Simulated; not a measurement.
# What O → C does to KNbO3

Take KNbO3 (space group P4mm, No. 99; a = 3.992 Å, c = 4.229 Å) as the base.

Perturbation: full substitution O → C; the structure is relaxed again.

All numbers come from an electronic-structure code, PBE, PAW, cutoff 420 eV, no spin-orbit coupling, earlier PAW set. Settings: 11×11×11 k-points, 0.05 eV Fermi–Dirac smearing, for the changed cell.

The volume per atom rises by 2.395 Å³, from 13.48 Å³ to 15.87 Å³ and the density falls by 0.92 g/cm³ to 3.52 g/cm³. The space group goes from P4mm (No. 99) to Pm-3m (No. 221) and the shortest interatomic distance goes up by 0.3165 Å, from 1.832 Å to 2.149 Å. The band gap goes from 1.60 eV to zero.

Final structure:

```
KNbC3
1.0
    4.29739     0.00000     0.00000
    0.00000     4.29739     0.00000
    0.00000     0.00000     4.29739
Nb K C
1 1 3
Direct
  0.00000   0.00000   0.00000
  0.50000   0.50000   0.50000
  0.00000   0.00000   0.50000
  0.00000   0.50000   0.00000
  0.50000   0.00000   0.00000
```

Whether these cells are dynamically stable was not tested. As relaxed here, KNbC3 is a hypothetical phase, not in the database extracts checked. All final runs are without spin polarisation. KNbC3 has a high density of states at the Fermi level and may be magnetic at this level. This is not the structure that KNbO3 has at room temperature and ambient pressure.
